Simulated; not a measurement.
A computed series for ZnSe: thickness series

Base system: ZnSe in the zinc blende structure (space group F-43m, No. 216; a = 5.733 Å). Axes: x, y, z lie along the cube axes.

Free-standing slabs (2 atom(s) a layer) normal to [110] with 15 Å of vacuum; in-plane cell held at bulk.

Calculations: PBE (PAW; 420 eV plane waves; no spin-orbit coupling), earlier PAW set.

Notes on the quantities. layer's space group: with vacuum; excess energy per area of both faces: slab less bulk energy over the cell's area: twice a surface energy.

```csv
variant,layer's space group,thickness between the outermost nuclei,gap character,band gap,excess energy per area of both faces
base,–,–,–,1.15 eV,–
1 layer,Pmm2 (No. 25),–,"indirect, U → Γ",1.91 eV,–
2 layers,Pmn2_1 (No. 31),2.39 Å,direct at Γ,2.40 eV,0.47 J/m²
3 layers,Pmm2 (No. 25),4.34 Å,direct at Γ,1.91 eV,0.68 J/m²
4 layers,Pmn2_1 (No. 31),6.44 Å,direct at Γ,(withheld),(withheld)
5 layers,Pmm2 (No. 25),8.42 Å,direct at Γ,1.72 eV,0.63 J/m²
6 layers,Pmn2_1 (No. 31),10.47 Å,direct at Γ,1.64 eV,0.62 J/m²
7 layers,Pmm2 (No. 25),12.49 Å,direct at Γ,1.58 eV,0.63 J/m²
```

Task: Complete the table.

Result: 
- 4 layers, band gap: 1.85 eV
- 4 layers, excess energy per area of both faces: 0.61 J/m²

Slab and bulk use different k-meshes, which limits the precision of the excess energy. Whether these cells are dynamically stable was not tested. Labels are those of the standard path for the cell's own space group.
